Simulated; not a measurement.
Reference: ZrO2 (Fm-3m), PBEsol, rigid bands (plane waves, PAW, scalar-relativistic); axes and stresses refer to this cell.

```
CELL_PARAMETERS angstrom
      0.00000     2.53205     2.53205
      2.53205     0.00000     2.53205
      2.53205     2.53205     0.00000
ATOMIC_POSITIONS crystal
  Zr 0.00000 0.00000 0.00000
  O  0.25000 0.25000 0.25000
  O  0.75000 0.75000 0.75000
```

Seebeck coefficient, p-type 1e19 cm⁻³: 432 μV/K
band gap: 3.33 eV
Seebeck coefficient, n-type 1e19 cm⁻³: -352 μV/K

Q: Change: functional PBE, cell relaxed with it. What happens to Seebeck coefficient, p-type 1e19 cm⁻³, band gap, Seebeck coefficient, n-type 1e19 cm⁻³?

A: Seebeck coefficient, p-type 1e19 cm⁻³ moves little, to 435 μV/K; band gap moves little, to 3.32 eV; Seebeck coefficient, n-type 1e19 cm⁻³ moves little, to -361 μV/K.

Q: Change: functional r2SCAN on the same cell. What happens to Seebeck coefficient, p-type 1e19 cm⁻³, band gap, Seebeck coefficient, n-type 1e19 cm⁻³?

A: Seebeck coefficient, p-type 1e19 cm⁻³ moves little, to 429 μV/K; band gap goes up to 3.93 eV; Seebeck coefficient, n-type 1e19 cm⁻³ moves little, to -361 μV/K.

Seebeck coefficients are for the stated density at 300 K, with one relaxation time for all states and whether or not that doping can be reached. Spin-orbit coupling is left out unless a row names it. 

ZrO2 (Fm-3m) is not the form stable at room temperature and pressure; it is a metastable, high-pressure, high- or low-temperature or hypothetical form.
